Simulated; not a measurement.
Si vacancy + N vacancy in beta Si3N4

Computed with PBE, PAW (plane waves to 420 eV). The supercell holds 84 host sites (1×1×3 repeats of a cell of 28 atoms), with a 2×2×2 shifted k-point sampling for the final energies. Sites at the start: the Si(1) site; N(3) 1.75 Å away. Finite-size correction: monopole term and site-potential alignment. Dielectric constants: PBE linear response of the host. Host gap at this level: 4.25 eV. Finite-size and sampling errors can reach tenths of an eV here. The semilocal functional narrows the gap, so deep levels can fall outside it. Spin–orbit coupling is left out. Each state is the lowest found from its start.

Formation energies E_f are given with the Fermi level at the valence-band maximum. Chemical conditions: N-rich (Δμ(N) = 0.00 eV, Δμ(Si) = -2.47 eV; only phases computed here count, gases as isolated molecules at 0 K); Si-rich (Δμ(N) = -1.86 eV, Δμ(Si) = 0.00 eV; only phases computed here count, gases as isolated molecules at 0 K). Reference phases: N: N2 molecule in a box, Si: silicon.

The name describes the start.

Charges with a result: +1, 0, −1. Others weren't obtained, and one of them could lie lower, also by skipping a charge.

| charge | moment (μB) | largest move off a lattice site (Å) | image correction with alignment (eV) | E_f, N-rich (eV) | E_f, Si-rich (eV) | above the lowest spin state (eV) |
|---|---|---|---|---|---|---|
| +1† | 4.0 | 0.18 | -0.23 | – | – | 0.00 |
| +1† | not spin-polarised | 0.35 | -0.24 | – | – | 0.11 |
| 0 | 3.0 | 0.16 | 0.00 | 9.48 | 10.09 | 0.00 |
| 0 | 3.0 | 0.16 | 0.00 | 9.48 | 10.09 | 0.00 |
| −1 | 2.0 | 0.14 | 0.60 | 9.82 | 10.44 | 0.00 |
| −1 | not spin-polarised | 0.14 | 0.61 | 10.04 | 10.66 | 0.22 |

† Not settled in this cell, so no level is given: charge +1: level within 0.1 eV of a band edge or past it.

Starting moments that weren't kept: charge +1 began with 2 μB and ended with 4.0; charge 0 began with 1 μB and ended with 3.0.

Transition levels above the valence-band maximum: ε(0/−1) = 0.35 eV. On the lower envelope of the bound states, inside the gap: (0/−1) at 0.35 eV.

Flagged in the runs: a host whose relaxation on this sampling wasn't shown to rest, a strain field that reaches the edge of the cell.

All states together cost very roughly 3 core-hours.
